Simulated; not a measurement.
An input (PBEsol, PAW, cutoff 420 eV, no spin-orbit coupling):

Input:
```yaml
crystal:
  lattice:
    - [4.088971933, 0.0025919951, -0.0520392859]
    - [-2.0422412329, 3.4645726607, 0.0403514035]
    - [-0.0858168284, 0.027290409, 6.5043237502]
  atoms:
    - { symbol: Ga, position: [0.3333333333, 0.6666666667, 0.000065263] }
    - { symbol: Ga, position: [0.6666666667, 0.3333333333, 0.500065263] }
    - { symbol: As, position: [0.3333333333, 0.6666666667, 0.373934737] }
    - { symbol: As, position: [0.6666666667, 0.3333333333, 0.873934737] }
basis: { ecutwfc: 420, ecutrho_ratio: 4, xc_grid: 2, fft_grid_basis: typed }
kpoints: { mp_grid: { grid: [10, 10, 5] } }
hamiltonian:
  xc: pbesol
  dispersion: none
  pseudopotentials: { kind: paw }
scf: { occupations: { method: fermi_dirac, width: 0.05 }, convergence: { dr2_threshold: 0.0000000004 } }
relax: { f_tol: 0.005, max_steps: 50 }
output: { forces: true, stress: true }
checkpoint: { write: state.ck, write_every: 1000 }
```

Which set-up lines will the program print for symmetry, k-points, plane waves at Γ and bands?

Space group P1 (ITA 1) with 1 operations, k-points 252 of 500, 1797 plane waves at Γ, 34 bands.

And the final pressure?

-1.11 GPa (compression positive).

Each relaxation kept the symmetry of its starting cell; stability was not tested.
